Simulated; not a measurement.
Input:

```yaml
crystal:
  lattice:
    - [0.00000, 2.17816, 2.17816]
    - [2.06621, 0.00000, 2.17816]
    - [2.06621, 2.17816, 0.00000]
  atoms:
    - { symbol: C, position: [0.25000, 0.25000, 0.25000] }
    - { symbol: Si, position: [0.00000, 0.00000, 0.00000] }
```

No spin polarisation.

All numbers come from r2SCAN, PAW, 500 eV (without spin-orbit coupling). k-mesh 13×13×13 (Γ-centred); smearing 0.05 eV (Fermi–Dirac).

**Question.** What is the computed electron mass?

**Answer.** 0.56 mₑ along k, 0.24 mₑ across (at the conduction-band minimum).

**Question.** What is the computed gap character?

**Answer.** Indirect, Γ → M.

**Question.** Predict the band gap.

**Answer.** 1.12 eV.

The cells carry an imposed strain or load. Effective masses come from finite differences of ±0.01 Å⁻¹. Along k means along the line from Γ to the band edge. Stability against distortions was not tested. The cell was made from SiC in the zinc blende structure (space group F-43m, No. 216) by this change: uniaxial strain ε_xx = −5.14 %.
